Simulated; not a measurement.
A self-consistent single point of a (100) slab of ZnO (cut from a parent of space group no. 186; 24 atoms in the cell) with the unnamed code.

Level of theory: LDA (PW92), PAW files made with PBE (plane waves; the unnamed code).

Input:

Unnamed-code input:
```yaml
crystal:
  lattice:
    - [3.234053, 0.000000, 0.000000]
    - [0.000000, 15.869357, 0.000000]
    - [0.000000, 0.000000, 18.532900]
  atoms:
    - { symbol: Zn, position_ang: [2.425540, 0.000000, 7.906598] }
    - { symbol: Zn, position_ang: [2.425540, 7.934679, 7.906598] }
    - { symbol: Zn, position_ang: [0.808513, 13.223142, 7.000006] }
    - { symbol: Zn, position_ang: [0.808513, 5.288463, 8.813191] }
    - { symbol: Zn, position_ang: [0.808513, 2.642248, 7.000006] }
    - { symbol: Zn, position_ang: [0.808513, 10.576926, 8.813191] }
    - { symbol: Zn, position_ang: [0.808513, 0.000000, 10.626302] }
    - { symbol: Zn, position_ang: [0.808513, 7.934679, 10.626302] }
    - { symbol: Zn, position_ang: [2.425540, 13.223142, 9.719709] }
    - { symbol: Zn, position_ang: [2.425540, 5.288463, 11.532894] }
    - { symbol: Zn, position_ang: [2.425540, 2.642248, 9.719709] }
    - { symbol: Zn, position_ang: [2.425540, 10.576926, 11.532894] }
    - { symbol: O, position_ang: [2.425540, 13.879340, 7.906598] }
    - { symbol: O, position_ang: [2.425540, 5.944661, 7.906598] }
    - { symbol: O, position_ang: [0.808513, 11.233124, 7.000006] }
    - { symbol: O, position_ang: [0.808513, 3.298446, 8.813191] }
    - { symbol: O, position_ang: [0.808513, 0.658578, 7.000006] }
    - { symbol: O, position_ang: [0.808513, 8.593257, 8.813191] }
    - { symbol: O, position_ang: [0.808513, 13.879340, 10.626302] }
    - { symbol: O, position_ang: [0.808513, 5.944661, 10.626302] }
    - { symbol: O, position_ang: [2.425540, 11.233124, 9.719709] }
    - { symbol: O, position_ang: [2.425540, 3.298446, 11.532894] }
    - { symbol: O, position_ang: [2.425540, 0.658578, 9.719709] }
    - { symbol: O, position_ang: [2.425540, 8.593257, 11.532894] }
basis:
  ecutwfc: 420.0
kpoints:
  mp_grid: { grid: [7, 2, 1] }
hamiltonian:
  xc: lda
  pseudopotentials: { paw: { folder: ./paw }, kind: paw }
scf:
  occupations: { method: fermi_dirac, width: 0.1 }
output:
  forces: true
  eigenvalues: true
  stress: true
```

Log, with long lists cut:

```
SCF iter   1: F=—  HF=-45632.769690 eV  |F-HF|=—  |Δ(HF+E_count)|=         —  Δρ=8.33e-2  dr2=9.02e1  ethr=3.10e-3  ⟨swp⟩=8.5  Hψ=5438  notcnv=0  defer=43
all-band conjugate gradients solve this SCF's bands
preconditioner: auto → Resta (q_TF=auto, 2.131 Å⁻¹)
SCF iter   2: F=—  HF=-45616.206891 eV  |F-HF|=—  |Δ(HF+E_count)|=    1.66e1  Δρ=7.56e-2  dr2=7.98e1  ethr=3.10e-3  ⟨swp⟩=4.0  Hψ=2510  notcnv=0  defer=124
   [... lines left out ...]
SCF iter  10: F=—  HF=-45608.933246 eV  |F-HF|=—  |Δ(HF+E_count)|=   3.44e-5  Δρ=4.70e-5  dr2=1.77e-5  ethr=3.43e-8  ⟨swp⟩=2.0  Hψ=1666  notcnv=0  defer=112
SCF iter  11: F=—  HF=-45608.933264 eV  |F-HF|=—  |Δ(HF+E_count)|=   1.84e-5  Δρ=1.99e-5  dr2=6.79e-6  ethr=8.20e-9  ⟨swp⟩=2.0  Hψ=1661  notcnv=0  defer=112
SCF iter  12: F=—  HF=-45608.933270 eV  |F-HF|=—  |Δ(HF+E_count)|=   5.93e-6  Δρ=7.38e-6  dr2=4.89e-7  ethr=3.15e-9  ⟨swp⟩=2.0  Hψ=1670  notcnv=0  defer=112
SCF iter  13: F=-45608.933271 eV  HF=-45608.933271 eV  |F-HF|=1.55e-7  |Δ(HF+E_count)|=   6.62e-7  Δρ=2.72e-6  dr2=6.21e-8  ethr=4.63e-11  ⟨swp⟩=19.1  Hψ=6537  notcnv=0
SCF 1 converged in 13 iterations: F = -45608.933271 eV  dr2 = 6.21e-8
Free energy (F): -45608.933271 eV
Internal energy: -45608.774037 eV  (E = F + TS)
E sigma→0 (E₀):  -45608.853654 eV
Entropy (-TS):   -0.159234 eV (-6.635 meV/atom)
Fermi energy:    -1.541879 eV
--- Forces (eV/Å), atoms counted from 1 ---
  atom   1  Zn    -0.00000000     0.08517978    -0.99677717
  atom   2  Zn     0.00000000    -1.47372579     1.29782120
  atom   3  Zn     0.00000000    -2.01216224     1.45226022
  atom   4  Zn     0.00000000     0.35660098    -1.15221966
  atom   5  Zn    -0.00000000    -1.79382950     1.22035878
  atom   6  Zn     0.00000000     0.42201175    -1.31703776
  atom   7  Zn     0.00000000    -1.47372579    -1.29782120
  atom   8  Zn    -0.00000000     0.08517978     0.99677717
   [... lines left out ...]
  atom  24  O      0.00000000     1.15122716    -0.32374797
--- Stress (GPa, compression-positive) ---
       -2.543071       0.000000       0.000000
        0.000000      -5.142180       0.000000
        0.000000       0.000000      -1.733245
  P = ⅓ Tr σ = -3.1395 GPa (-31.395 kbar)
  The stress holds the Pulay correction. Without it, at fixed plane waves, as pw.x and ABINIT print it: P = -3.3044 GPa
```

The run converged in 13 iterations. For comparison: a first run was changed to give this one (lattice scaled in the plane by 1.03), and from it to this one the free energy goes up by 36.4 meV/atom and the largest force goes from 2.262 to 2.482 eV/Å.

The starting cell was generated: these elements placed on a structure prototype, without a prior relaxation; it has the six-layer stacking of the 6H polytype, not that of wurtzite, the stable phase of ZnO, which shares its space group. The slab is cut from that crystal, and its faces are unrelaxed. Its lattice was rescaled in the plane by a random factor within 2.5 % of one. For this run, on top of that: lattice scaled in the plane by 1.03. Spin polarisation is off, though cut faces can carry moments. Forces in this geometry exceed 1 eV/Å.

Cost on one core of a shared machine: roughly 70 s.
